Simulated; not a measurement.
## TiC: response to strain

Base system: TiC in the rock salt structure (space group Fm-3m, No. 225; a = 4.293 Å; relaxed with 0.1 eV smearing). Axes: x, y, z lie along the cube axes.

Strains are applied to the cell and any free atomic positions relax; under biaxial strain the out-of-plane vector relaxes too.

Level of theory: Kohn–Sham DFT with the PBEsol functional, run with PAW and 420 eV plane waves, no spin-orbit coupling.

Notes on the quantities. energy relative to the base: free energy F; pressure: mean of the normal stresses.

| variant | energy relative to the base | volume per atom | space group | pressure |
|---|---|---|---|---|
| base | 0 meV/atom | 9.89 Å³ | Fm-3m (No. 225) | 0.0 GPa |
| biaxial strain +0.21 %, plane normal [001] | +0.2 meV/atom | 9.92 Å³ | I4/mmm (No. 139) | -0.9 GPa |
| biaxial strain −2.80 %, plane normal [110] | +30 meV/atom | 9.50 Å³ | Immm (No. 71) | 12.0 GPa |
| biaxial strain −1.78 %, plane normal [111] | +11 meV/atom | 9.65 Å³ | R-3m (No. 166) | 7.1 GPa |
| isotropic strain −1.24 % | +12 meV/atom | 9.53 Å³ | Fm-3m (No. 225) | (withheld) |
| isotropic strain +1.45 % | +15 meV/atom | 10.33 Å³ | Fm-3m (No. 225) | -10.6 GPa |
| isotropic strain +5.04 % | +163 meV/atom | 11.46 Å³ | Fm-3m (No. 225) | -29.3 GPa |
| uniaxial strain ε_xx = −0.92 % | +1.5 meV/atom | 9.80 Å³ | I4/mmm (No. 139) | 2.6 GPa |
| uniaxial strain ε_zz = −1.73 % | +5.5 meV/atom | 9.72 Å³ | I4/mmm (No. 139) | 5.0 GPa |
| uniaxial strain ε_zz = −0.92 % | +1.5 meV/atom | 9.80 Å³ | I4/mmm (No. 139) | 2.6 GPa |

Problem. Complete the table.

Solution. 
- isotropic strain −1.24 %, pressure: 10.8 GPa

No symmetry-breaking start was tried, so stability is untested. No other phases were tried; the real material may already have changed phase under such loads. The final runs are not spin-polarised.
